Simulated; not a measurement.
## KTaO3: response to strain

Start from KTaO$_{3}$ in the cubic perovskite structure (space group Pm-3m, No. 221).

```
CELL_PARAMETERS angstrom
      4.02318     0.00000     0.00000
      0.00000     4.02318     0.00000
      0.00000     0.00000     4.02318
ATOMIC_POSITIONS crystal
  K  0.00000 0.00000 0.00000
  Ta 0.50000 0.50000 0.50000
  O  0.00000 0.50000 0.50000
  O  0.50000 0.50000 0.00000
  O  0.50000 0.00000 0.50000
```

Cartesian axes are those of the cell as printed.

Strains are applied to the cell and any free atomic positions relax.

Levels (PAW, earlier PAW set): PBE (420 eV, without spin-orbit coupling); r2SCAN (500 eV, spin-orbit coupling left out).

The base cell above is that of PBE; each level relaxes its own structures.

```json
[
 {"case": "tensor shear ε_xy = −0.40 %", "band gap, PBE": "2.16 eV", "band gap, r2SCAN": "2.63 eV"},
 {"case": "strain tensor (xx, yy, zz, yz, xz, xy) = (+0.46, +0.96, −1.82, −0.02, −1.37, +0.72) %", "band gap, PBE": "2.09 eV", "band gap, r2SCAN": "2.56 eV"},
 {"case": "tensor shear ε_xz = −0.93 %", "band gap, PBE": "2.14 eV", "band gap, r2SCAN": "2.60 eV"}
]
```

PBE lies below r2SCAN in every row, by 0.46 eV to 0.47 eV. They put the cases in the same order.

With Ta present, leaving out spin-orbit coupling can change the band edges. Whether these cells are dynamically stable was not tested.
